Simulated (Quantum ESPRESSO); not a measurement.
Worked example: self-consistent single point of AgF (Fm-3m, 2 atoms in the cell) in Quantum ESPRESSO.

Level of theory: PBEsol, PseudoDojo standard norm-conserving (PBESOL) pseudopotentials (plane waves; Quantum ESPRESSO 7.5).

```
CELL_PARAMETERS angstrom
     -2.46000     0.00000     2.46000
      0.00000     2.46000     2.46000
     -2.46000     2.46000     0.00000
ATOMIC_POSITIONS crystal
  Ag 0.00000 0.00000 0.00000
  F  0.50000 0.50000 0.50000
```

Reference input (self-consistent single point, DFT, PBEsol, plane waves, PseudoDojo standard norm-conserving (PBESOL) pseudopotentials): ecutwfc = 85 Ry; occupations = smearing; smearing = marzari-vanderbilt; degauss = 0.0073499 Ry; potentials = {Ag: Ag.upf, F: F.upf}; K_POINTS = automatic 12 12 12 0 0 0; conv_thr = 1e-10 Ry. This run's input differs from it in these lines:

```diff
@@ -16,3 +16,3 @@
  smearing = 'marzari-vanderbilt'
- degauss = 0.0073499
+ degauss = 0.02205
 /
@@ -28,3 +28,3 @@
 K_POINTS {automatic}
-12 12 12  0 0 0
+11 11 11  0 0 0
```

Output, abridged:

```
     Self-consistent Calculation

     iteration #  1     ecut=    85.00 Ry     beta= 0.70

     Threshold (ethr) on eigenvalues was too large:
     Diagonalizing with lowered threshold

     total energy              =    -358.77198948 Ry
     estimated scf accuracy    <       0.17754872 Ry

     iteration #  2     ecut=    85.00 Ry     beta= 0.70

     total energy              =    -358.78847240 Ry
     estimated scf accuracy    <       0.38249821 Ry

     iteration #  3     ecut=    85.00 Ry     beta= 0.70

     total energy              =    -358.86395320 Ry
     estimated scf accuracy    <       0.00176536 Ry

   [... 5 blocks of this kind left out ...]

     iteration #  9     ecut=    85.00 Ry     beta= 0.70

     total energy              =    -358.86438136 Ry
     estimated scf accuracy    <          1.8E-10 Ry

     iteration # 10     ecut=    85.00 Ry     beta= 0.70
     End of self-consistent calculation

     the Fermi energy is     9.2742 ev

!    total energy              =    -358.86438136 Ry
     estimated scf accuracy    <          1.8E-11 Ry
     smearing contrib. (-TS)   =       0.00300853 Ry
     internal energy E=F+TS    =    -358.86738989 Ry

     convergence has been achieved in  10 iterations

     Forces acting on atoms (cartesian axes, Ry/au):

     atom    1 type  1   force =     0.00000000    0.00000000   -0.00000000
     atom    2 type  2   force =    -0.00000000   -0.00000000    0.00000000

     Total force =     0.000000     Total SCF correction =     0.000000

          total   stress  (Ry/bohr**3)                   (kbar)     P=      -17.62
  -0.00011976   0.00000000  -0.00000000          -17.62        0.00       -0.00
   0.00000000  -0.00011976  -0.00000000            0.00      -17.62       -0.00
  -0.00000000  -0.00000000  -0.00011976           -0.00       -0.00      -17.62

   JOB DONE.
```

The run converged in 10 iterations. Against the reference run the free energy rises by 9.2 meV/atom and the pressure goes from -1.56 to -1.76 GPa.

The starting cell comes from a database of published, mostly measured structures (it also holds non-ambient and calculated ones), without a prior relaxation at this level. The run gives no clean gap (levels at the Fermi energy touch, overlap or are partly filled at this smearing), which alone does not show that the compound is a metal.
